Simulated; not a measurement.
## Step by step: formation energy of Ca4C23 (Pm-3n) from the elements

Subject: the formation energy of Ca4C23 (Pm-3n) from the elements. Reaction: 4 Ca (fcc) + 23 C (graphite) → Ca4C23 (Pm-3n). Negative: the products are lower in energy. The value is per atom of the solid.

Ca4C23 (Pm-3n), 54 atoms in the cell; this is a structure built by hand that this text hasn't matched to a measured one. Conventional cell: a = b = c = 7.2756 Å, α = β = γ = 90.00°.

Method: PAW, neutral cells at 0 K with nuclei at rest, on structures from PBE+D3(BJ). The program runs with its default PAW set. Other levels take these structures. The lattices are those relaxed with PBE+D3(BJ), so at other levels the solids can be strained, which adds to the spread. Larger cells are relaxed from a start prepared with the learned potential CHGNet, on a coarser mesh till forces fall under 0.03 eV/Å, which some starts already meet. A dispersion term (D3(BJ), or D4 for r2SCAN) was computed beside these levels and is taken off wherever the name lacks it.

Total energies of the cells in eV, at zero smearing width. They compare only within one column; the weights balance every element.

```json
[
 {"cell": "Ca4C23 (Pm-3n)", "atoms": "54", "weight": "+1", "PBE": "-26035.20022", "RPBE": "-26125.17612"},
 {"cell": "Ca (fcc)", "atoms": "1", "weight": "−8", "PBE": "-1816.85566", "RPBE": "-1821.19189"},
 {"cell": "C (graphite)", "atoms": "4", "weight": "−23/2", "PBE": "-1003.71719", "RPBE": "-1008.87576"}
]
```

PBE: (-26035.20022) − 8 × (-1816.85566) − 23/2 × (-1003.71719) = 42.393 eV; dividing by 54 atoms gives 0.79 eV/atom.

RPBE: (-26125.17612) − 8 × (-1821.19189) − 23/2 × (-1008.87576) = 46.430 eV; dividing by 54 atoms gives 0.86 eV/atom.

What follows from the PBE value: A formula unit of Ca4C23 has 27 atoms, so it forms with 0.7851 × 27 = 21.198 eV, or 2045.3 kJ/mol at 96.485 kJ/mol per eV.
